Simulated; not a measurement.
Cell and atoms of amorphous silicon (Si₆₄):

```xyz
64
Lattice="10.9345 0.0000 0.0000 0.0000 10.9345 0.0000 0.0000 0.0000 10.9345" Properties=species:S:1:pos:R:3 pbc="T T T"
Si     2.4410    10.8417     8.6070
Si     4.8343     5.3622     0.4384
Si    10.2354     6.8182     9.2924
Si     8.6087    10.3309     5.1545
Si     5.6355     1.7367     9.8803
Si     5.6053     2.1141     1.2924
Si     7.0630     3.0830     5.1551
Si     3.6176     1.8854     4.1430
Si     2.9001    10.2530     1.4850
Si    10.8225     1.3805     0.2392
Si     5.2425     7.9439     6.9201
Si     2.6185     9.2232    10.3238
Si     8.4794     8.3166     6.3136
Si     5.0191     9.2887     3.6909
Si     7.2919     0.7016     2.0780
Si     4.8268     0.1586     5.1371
Si     7.9453     7.0170     9.7194
Si     7.0794     8.6823     8.2297
Si     6.3884     5.2509     9.5497
Si     4.7056     3.6037     5.3332
Si     0.4334     3.7695     4.9383
Si     7.8369     7.9068     0.9425
Si     2.7568     8.7933     3.3548
Si     5.2289     9.8298     1.4242
Si     3.1199     3.2484     7.1406
Si     7.4733     3.1795     9.1955
Si     6.9195     0.8138     4.4249
Si    10.6086     8.1659     7.4496
Si     9.6133     7.9372     2.5708
Si     3.8554     9.9003     6.8921
Si     7.9600     4.5664     3.5117
Si     0.4944     0.0710     5.3476
Si     2.6207     6.5305     2.7860
Si     2.4284     5.3427     8.0356
Si     0.2479     4.7328     8.8641
Si     4.5684     6.3409     8.4951
Si     0.1026     4.3494     1.0518
Si     3.2913     2.1021     9.2640
Si     9.7669     3.2869    10.2324
Si    10.0413     3.5212     3.0418
Si     3.3634     1.6035     1.8518
Si     6.0734    10.2820     9.8465
Si     9.5783     1.3572     2.2590
Si     1.5986     7.0540     6.5603
Si     8.4400     2.8280     7.0572
Si     4.5752     5.4135     3.7965
Si     7.9190    10.1365     0.3335
Si     9.6046     0.7061     6.8146
Si    10.1893    10.1659    10.4472
Si     5.9601     4.3119     2.1731
Si     2.0371     9.1943     5.5724
Si     1.2138     5.9324     4.5666
Si     1.8883     2.7332     0.3629
Si     5.7916     7.3187     4.6490
Si     0.0352    10.4011     8.2298
Si     5.5271     7.4559     1.3260
Si    10.1798    10.2816     3.4011
Si     4.7336     8.1603    10.0894
Si    10.1130     4.4196     6.7993
Si     1.8118     2.0249     5.5261
Si     0.5426     8.1861    10.7530
Si     0.5360     6.6414     1.5863
Si    10.0637     6.4396     5.5918
Si     8.1301     6.8964     4.1980
```

All values below come from PBE, scalar-relativistic without spin-orbit coupling (plane waves to 420 eV, PAW).

Preparation: random packing, a CHGNet melt and quench, and a DFT relaxation. It is the lowest in DFT energy of 2 quenches. It is a model cell: composition and starting density were chosen by hand, and all elements were melted together. No dispersion term was used. Its density started from a set value of 2.28 and ended at 2.28 g/cm³. Cooling (nominally 120 K/ps over its main leg) ran many orders faster than in experiment, which tends to leave more defects and strain. A cell of this size samples the disorder only roughly. The volume was held where the preparation left it, at a PBE pressure of 0.4 GPa. Stress components on the final sampling reach 2.5 GPa. On a 2×2×2 Γ-centred mesh force components of up to 0.19 eV/Å stay, since the relaxation ran on one k-point at (1/4, 1/4, 1/4).

Cut-offs for bonds: Si-Si 2.70 Å.

Q: Give the coordination numbers, mean bond lengths and angles.

A: 
```yaml
Mean coordination of Si: 4.06 (1 with 3, 58 with 4, 5 with 5)
Mean Si-Si bond: 2.391 Å (spread 0.063 Å, 130 counted)
Bond angle at Si: mean 107.8°, spread 16.6°
```

Q: Which atoms depart from the most common coordination of their element?

A: Si2 has 3 (Si50 2.32 Å, Si56 2.38 Å, Si19 2.40 Å); Si13 has 5 (Si4 2.33 Å, Si18 2.40 Å, Si28 2.42 Å, Si63 2.56 Å, Si64 2.57 Å); Si28 has 5 (Si3 2.31 Å, Si44 2.39 Å, Si55 2.39 Å, Si13 2.42 Å, Si63 2.59 Å); Si42 has 5 (Si47 2.33 Å, Si5 2.43 Å, Si18 2.49 Å, Si58 2.52 Å, Si24 2.69 Å); Si63 has 5 (Si59 2.35 Å, Si52 2.38 Å, Si64 2.43 Å, Si13 2.56 Å, Si28 2.59 Å; Si44 at 2.72 Å just beyond); Si64 has 5 (Si54 2.42 Å, Si63 2.43 Å, Si31 2.43 Å, Si29 2.44 Å, Si13 2.57 Å).
